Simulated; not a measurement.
Starting structure for Cl on the 1x1 (110) surface of bcc Mo, one in a 3x3 cell, started at the site 'hollow Mo-Mo-Mo'.

```yaml
crystal:
  lattice:
    - [8.21205, 0.00000, 0.00000]
    - [-2.73735, 7.74239, 0.00000]
    - [0.00000, 0.00000, 26.00000]
  atoms:
    - { symbol: Mo, position: [0.16667, 0.16667, 0.37429] }
    - { symbol: Mo, position: [0.16667, 0.50000, 0.37429] }
    - { symbol: Mo, position: [0.16667, 0.83333, 0.37429] }
    - { symbol: Mo, position: [0.50000, 0.16667, 0.37429] }
    - { symbol: Mo, position: [0.50000, 0.50000, 0.37429] }
    - { symbol: Mo, position: [0.50000, 0.83333, 0.37429] }
    - { symbol: Mo, position: [0.83333, 0.16667, 0.37429] }
    - { symbol: Mo, position: [0.83333, 0.50000, 0.37429] }
    - { symbol: Mo, position: [0.83333, 0.83333, 0.37429] }
    - { symbol: Mo, position: [0.00000, 0.00000, 0.45665] }
    - { symbol: Mo, position: [0.00000, 0.33333, 0.45665] }
    - { symbol: Mo, position: [0.00000, 0.66667, 0.45665] }
    - { symbol: Mo, position: [0.33333, 0.00000, 0.45665] }
    - { symbol: Mo, position: [0.33333, 0.33333, 0.45665] }
    - { symbol: Mo, position: [0.33333, 0.66667, 0.45665] }
    - { symbol: Mo, position: [0.66667, 0.00000, 0.45665] }
    - { symbol: Mo, position: [0.66667, 0.33333, 0.45665] }
    - { symbol: Mo, position: [0.66667, 0.66667, 0.45665] }
    - { symbol: Mo, position: [0.16667, 0.16667, 0.54335] }
    - { symbol: Mo, position: [0.16667, 0.50000, 0.54335] }
    - { symbol: Mo, position: [0.16667, 0.83333, 0.54335] }
    - { symbol: Mo, position: [0.50000, 0.16667, 0.54335] }
    - { symbol: Mo, position: [0.50000, 0.50000, 0.54335] }
    - { symbol: Mo, position: [0.50000, 0.83333, 0.54335] }
    - { symbol: Mo, position: [0.83333, 0.16667, 0.54335] }
    - { symbol: Mo, position: [0.83333, 0.50000, 0.54335] }
    - { symbol: Mo, position: [0.83333, 0.83333, 0.54335] }
    - { symbol: Mo, position: [0.00000, 0.00000, 0.62571] }
    - { symbol: Mo, position: [0.00000, 0.33333, 0.62571] }
    - { symbol: Mo, position: [0.00000, 0.66667, 0.62571] }
    - { symbol: Mo, position: [0.33333, 0.00000, 0.62571] }
    - { symbol: Mo, position: [0.33333, 0.33333, 0.62571] }
    - { symbol: Mo, position: [0.33333, 0.66667, 0.62571] }
    - { symbol: Mo, position: [0.66667, 0.00000, 0.62571] }
    - { symbol: Mo, position: [0.66667, 0.33333, 0.62571] }
    - { symbol: Mo, position: [0.66667, 0.66667, 0.62571] }
    - { symbol: Cl, position: [0.12500, 0.20833, 0.70340] }
```

All values below come from PBE (plane waves to 420 eV, PAW).

Set-up: 37 atoms, 6.5 Å thick at the start under the adsorbate (thin: gaps and levels are the slab's own); mesh 4x4x1; 0.1 eV smearing; dipole correction on; 18 atoms held, the rest relaxed; start symmetry kept, larger cells not searched; no spin, no spin-orbit, no U, no dispersion correction. Held atoms (counted from 1): 1, 2, 3, 4, 5, 6, 7, 8, 9, 10, 11, 12, 13, 14, 15, 16, 17, 18.

### Question
Which atoms move most when this structure relaxes, how far, and what energy is gained?

### Answer
the energy falls by 0.11 eV. At the end it is bonded to 3 Mo. In PBE it is, or lies within 0.03 eV of, the lowest of the starts that converged. Moves over a fifth of the largest (Å, atoms counted from 1):

| atom | Δx | Δy | Δz |
|---|---|---|---|
| Cl37 | -0.12 | 0.08 | -0.07 |
| Mo29 | -0.06 | 0.04 | 0.04 |
| Mo31 | 0.05 | -0.03 | -0.01 |
| Mo28 | 0.02 | -0.01 | 0.04 |
| Mo32 | 0.01 | -0.02 | 0.04 |

Path of the relaxation:

| step | E − E_final (eV) | largest force component (eV/Å) |
|---|---|---|
| 1 | 0.109 | 0.572 |
| 2 | 0.064 | 0.400 |
| 3 | 0.003 | 0.074 |
| 4 | 0.001 | 0.032 |
| 5 | 0.000 | 0.013 |
